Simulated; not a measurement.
Structure of amorphous Si₄₅O₁₈N₄₈ (periodic cell):

```xyz
111
Lattice="11.5130 0.0419 -0.0196 0.0419 10.5650 0.2584 -0.0196 0.2584 11.0669" Properties=species:S:1:pos:R:3 pbc="T T T"
Si     0.7009     1.1693     1.6058
Si     6.8295     5.3734     6.3419
Si     5.1908     9.8664     5.0005
Si     3.7317     7.3158     1.3052
Si     3.1028     0.4957     8.8968
Si     6.1929     9.5125     2.2104
Si     8.9904     5.2928     7.4107
Si     3.4851     8.6574     7.1401
Si    10.5704     9.1879     7.4263
Si     6.8659     1.4928     3.3511
Si     3.1727    10.1233     2.3795
Si     1.0738     7.1921     5.9279
Si     7.9202     3.0922     0.9307
Si     9.2074     2.9332     6.7369
Si     2.2497     3.3353    10.4761
Si     8.5689     9.7371     0.4197
Si     5.0190     7.5674     9.6867
Si    11.3615     3.4223     3.0744
Si    10.2727     7.7636    10.3240
Si     1.5253     7.2618     2.7572
Si     0.1366     4.0876     6.0649
Si     2.7685     4.4903     2.0131
Si     2.0886     3.3758     7.9999
Si     9.2020     4.9513    10.6183
Si     5.4771     4.2029     3.9022
Si     5.8905     6.5996     2.4315
Si     1.1730     9.1577     0.3133
Si     2.5840     6.0480     8.3569
Si     5.2001    10.1023    11.0435
Si     3.6096     8.0645     4.3477
Si     9.6788     0.6531     2.8852
Si     4.6475     4.4078     6.8902
Si     6.7247     5.4163     9.2075
Si     2.2905     0.6320     4.3183
Si     8.5148    10.7194     8.3074
Si     4.8661     1.8546     5.5828
Si     7.8800     7.8885     8.2919
Si     9.5000     0.4602     5.1028
Si     4.5525     5.2023    10.9026
Si    10.6020     6.0832     3.9054
Si     9.3961     1.9133     9.5617
Si     0.2958     1.1811     6.4540
Si     0.6684     1.1165    10.2760
Si     8.4994     5.2772     2.7590
Si     5.6219    10.1347     8.0701
O      9.2240     8.2253     0.2910
O     11.5214    10.4971     7.8558
O      5.9794     4.4939    10.3840
O      6.8351     7.9496     2.3695
O     11.0328     1.8657     9.3404
O     11.4380     7.0784     2.8586
O     11.3849     8.2498     6.3714
O      3.9847     4.2683     3.1406
O      0.2969     8.2198    10.6831
O      4.7944     2.7629     6.9054
O     10.2926     6.1535    10.6990
O      3.3834     1.7110     4.9179
O      3.0483    10.1884     7.6781
O      4.7881     8.5250     8.2356
O      9.0951    10.4146     1.8479
O      1.2817     3.8431     2.3406
O      9.0168     6.6261     3.6559
O      0.3875     3.3633     4.6080
N      2.4167     6.1803     1.7716
N      0.1608    10.4259     0.8587
N      6.2993    10.3163     3.7530
N     10.2209     1.8201     5.8991
N      5.3610     5.0526     5.4079
N      3.5662     9.8591     4.0875
N      2.7469     2.1858     9.0709
N      4.3803     8.5565    10.9408
N      1.0051     0.3002     5.2390
N      0.1195     5.7992     5.3836
N      6.7267     5.2299     3.1531
N      5.4202     0.2818     6.1611
N      4.6385    10.2701     1.5572
N     10.3548     4.2434     7.2025
N      6.7048     7.1591     9.4546
N      3.0514     4.6841     7.3244
N      5.9031     5.1079     7.7777
N      9.0718     3.1418    10.7471
N      2.0359     0.7813     2.5864
N      2.2382     8.6559     1.7057
N      8.5534     1.9280     8.0125
N      5.0290     6.0873     1.0196
N      9.6824     8.1912     8.6920
N      8.0902     4.2103     6.2728
N      4.5523     8.3740     5.7539
N      1.0813     5.6809     8.9839
N      8.4312     5.1326     9.0831
N      6.9895     2.1284     1.7976
N      4.4631     7.5129     2.9819
N      7.1917     9.5592     8.3064
N      8.3186     4.7827     1.0685
N      7.9934     6.7009     6.9215
N     10.8733     1.8921     2.4210
N      3.3841     3.8737     0.4773
N      2.3524     7.3974     7.1936
N      2.0086     7.5069     4.4327
N      4.8452     0.2943     9.2226
N      9.1901     9.9981     6.7535
N     10.0957     4.5785     3.1575
N      1.9332    10.4264    10.1929
N      1.2698     2.0620     0.2779
N      8.9049     0.2837     9.7890
N      5.8460     2.5277     4.3146
N      1.0365     2.7433     6.8695
N      1.4240     4.2781     9.3228
N      6.8485     9.8137     0.6107
N      3.9558     6.2204     9.5611
N      8.4345     1.2867     3.9656
```

These are PBE, scalar-relativistic without spin-orbit coupling (plane waves to 420 eV, PAW) values and carry that method's errors.

Preparation: random packing, a CHGNet melt and quench, and a DFT relaxation. O and N atoms were pushed apart under 1.9 Å during the dynamics, to hinder bonds among them. The hot cell started wider than the set density and was brought back towards it in steps. It is the lowest in DFT energy of 2 quenches. It is a model cell: composition and starting density were chosen by hand, and all elements were melted together. No dispersion term was used. A short ab initio anneal came between quench and relaxation. Its density started from a set value of 2.69 and ended at 2.75 g/cm³. The quench (nominally 600 K/ps over its main leg) was far faster than any real one, so the model tends to hold more defects than a real film. A cell of this size samples the disorder only roughly. Volume and shape were free in the relaxation.

Cut-offs for bonds: Si-Si 2.60 Å, Si-O 1.98 Å, Si-N 2.12 Å, O-O 1.58 Å, O-N 1.64 Å, N-N 1.70 Å. Two cations that share two anions don't count as bonded, nor two that share one unless they lie closer than Si-Si 2.38 Å.

Problem. Give the coordination numbers, mean bond lengths and angles.

Solution. 
| Item | Result |
|---|---|
| Mean coordination of Si by anions | 3.96 (3 with 3, 41 with 4, 1 with 5); 2 close contacts or bonds to cations besides |
| Mean coordination of O | 2.06 (17 with 2, 1 with 3) |
| Mean coordination of N | 2.98 (3 with 2, 43 with 3, 2 with 4) |
| Mean Si-N bond | 1.761 Å (spread 0.058 Å, 141 counted) |
| Mean Si-O bond | 1.668 Å (spread 0.043 Å, 37 counted) |
| Mean Si-Si bond | 2.233 Å (spread 0.000 Å, 1 counted) |
| Mean N-N bond | 1.483 Å (spread 0.000 Å, 1 counted) |
| Bond angle at Si | mean 109.3°, spread 14.9° |
| Bond angle at O | mean 133.8°, spread 19.4° |
| Bond angle at N | mean 115.7°, spread 18.3° |

Problem. Which atoms depart from the most common coordination of their element, if Si-Si and N-N bonds count towards it too?

Solution. Si4 has 5 (N64 1.80 Å, N85 1.81 Å, N92 1.84 Å, N71 1.86 Å, N83 2.05 Å); Si13 has 3 (N91 1.60 Å, N81 1.73 Å, N94 1.74 Å); O59 has 3 (Si8 1.71 Å, Si17 1.75 Å, Si45 1.82 Å); N69 has 4 (Si11 1.77 Å, Si30 1.81 Å, Si3 1.86 Å, Si34 1.88 Å); N72 has 2 (Si34 1.62 Å, Si42 1.66 Å); N83 has 4 (Si27 1.82 Å, Si11 1.87 Å, Si20 1.89 Å, Si4 2.05 Å); N89 has 2 (N108 1.48 Å, Si28 1.67 Å); N91 has 2 (Si13 1.60 Å, Si10 1.68 Å).
